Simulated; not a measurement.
## Effect of Sn → Mo on CoSn

Take CoSn (space group P6/mmm, No. 191; a = 5.2940 Å, c = 4.2354 Å; non-magnetic) as the base.

Perturbation: full substitution Sn → Mo, then cell and atoms are relaxed.

The values are results of DFT with PBE, PAW potentials and a 420 eV plane-wave cutoff, spin-orbit coupling left out, not measurements. Γ-centred 11×11×11 mesh, Fermi–Dirac width 0.05 eV, for the changed cell.

```csv
quantity,base,changed,shift
volume per atom,17.13 Å³,14.42 Å³,-2.717 Å³
density,8.61 g/cm³,8.92 g/cm³,+0.31 g/cm³
lattice parameter a,5.294 Å,4.841 Å,-0.453 Å
c/a ratio,0.800,0.880,+0.080
space group,P6/mmm (No. 191),P6/mmm (No. 191),–
shortest interatomic distance,2.612 Å,2.421 Å,-0.191 Å
band gap,zero,zero,–
```

No phonon test of stability was made. As relaxed here, CoMo is a hypothetical phase, not in the database extracts checked. Starting moments died away, wholly or in part, for Sn → Mo and the base; another magnetic solution may exist. All final runs are without spin polarisation.
